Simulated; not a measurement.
Start from GaN in the zinc blende structure (space group F-43m, No. 216; a = 4.498 Å). Axes: x, y, z lie along the cube axes.

Level of theory: PBEsol, no SOC.

Base values:

```
Quantity                             Value
---------------------  -------------------
Band gap                           1.70 eV
Valence-band top at Γ  0.00, 0.00, 0.00 eV
```

Modification: the cell is stretched by 0.65 % along z with no lateral relaxation; the atoms relax in the strained cell.

Question: What does the calculation give for the energy relative to the base after the change?

Answer: The energy grows by 0.4 meV/atom.

Question: How does this affect the band gap?

Answer: The band gap drops by 0.05 eV, from 1.70 eV to 1.65 eV.

Question: Estimate the effect on the valence-band top at Γ.

Answer: The valence-band top at Γ (three highest levels, from the VBM) changes from 0.00, 0.00, 0.00 eV to 0.00, 0.00, -0.03 eV.

No phonon test of stability was made. This is not the structure that GaN has at room temperature and ambient pressure.
